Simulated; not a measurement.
The starting structures come from a database of crystals and need not be the phases stable at ambient conditions.

 Where the default PAW files enter, the runs use the earlier of the program's two default sets.

Crystal: LaSF (P4/nmm, not sure to be the ambient phase, 6 atoms a cell, 19.0 Å³ an atom); both levels run on this one cell.

Complex bands along the normal of (001) by the program (plane waves, PAW, no spin-orbit coupling). r2SCAN gives a gap of 1.86 eV and a slowest mid-gap decay of 0.278 1/Å.

**Question.** What does PBE give on the same cell, and what does that do to the current through 2 nm?

**Answer.** Gap 1.48 eV, κ = 0.249 1/Å. The mid-gap transmission through 2 nm changes by exp(2 × 20 × (0.278 − 0.249)) = a factor of 3.2 against r2SCAN.

The program is a quantum-chemistry and plane-wave code.
